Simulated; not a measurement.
The starting structures come from a database of crystals and need not be the phases stable at ambient conditions.

**Evanescent states of Rb$_{3}$ZnH$_{5}$ (I4/mcm, not sure to be the ambient phase, 18 atoms a cell, 19.8 Å³ an atom) along the normal of (110)**

Computed with r2SCAN (plane waves, PAW).

The gap is the functional's own. No spin-orbit coupling. Mid-gap values are interpolated on the energy grid.

Energies count from the valence-band top; κ is the least over a 4×4 mesh across the current.

```json
[
 {"E (eV)": "0.09", "κ (1/Å)": "0.161", "where": "Γ"},
 {"E (eV)": "0.27", "κ (1/Å)": "0.258", "where": "Γ"},
 {"E (eV)": "0.45", "κ (1/Å)": "0.311", "where": "Γ"},
 {"E (eV)": "0.63", "κ (1/Å)": "0.347", "where": "Γ"},
 {"E (eV)": "0.81", "κ (1/Å)": "0.372", "where": "Γ"},
 {"E (eV)": "0.99", "κ (1/Å)": "0.385", "where": "off Γ"},
 {"E (eV)": "1.17", "κ (1/Å)": "0.386", "where": "off Γ"},
 {"E (eV)": "1.35", "κ (1/Å)": "0.386", "where": "off Γ"},
 {"E (eV)": "1.53", "κ (1/Å)": "0.384", "where": "off Γ"},
 {"E (eV)": "1.71", "κ (1/Å)": "0.381", "where": "off Γ"},
 {"E (eV)": "1.89", "κ (1/Å)": "0.375", "where": "Γ"},
 {"E (eV)": "2.07", "κ (1/Å)": "0.366", "where": "Γ"},
 {"E (eV)": "2.25", "κ (1/Å)": "0.356", "where": "Γ"},
 {"E (eV)": "2.43", "κ (1/Å)": "0.343", "where": "Γ"},
 {"E (eV)": "2.61", "κ (1/Å)": "0.327", "where": "Γ"},
 {"E (eV)": "2.79", "κ (1/Å)": "0.309", "where": "Γ"},
 {"E (eV)": "2.97", "κ (1/Å)": "0.288", "where": "Γ"},
 {"E (eV)": "3.15", "κ (1/Å)": "0.262", "where": "Γ"},
 {"E (eV)": "3.33", "κ (1/Å)": "0.231", "where": "Γ"},
 {"E (eV)": "3.51", "κ (1/Å)": "0.191", "where": "Γ"},
 {"E (eV)": "3.69", "κ (1/Å)": "0.112", "where": "Γ"}
]
```

**Question.** How thick must the barrier be to attenuate the transmission by 10^4 when the electrodes' Fermi level lies at 0.81 eV, and what attenuation does that film give at 1.17 eV?

**Answer.** d = 4 ln 10 / (2 × 0.372) = 12.4 Å. At 1.17 eV it gives 4 × 0.386/0.372 = 4.2 decades.
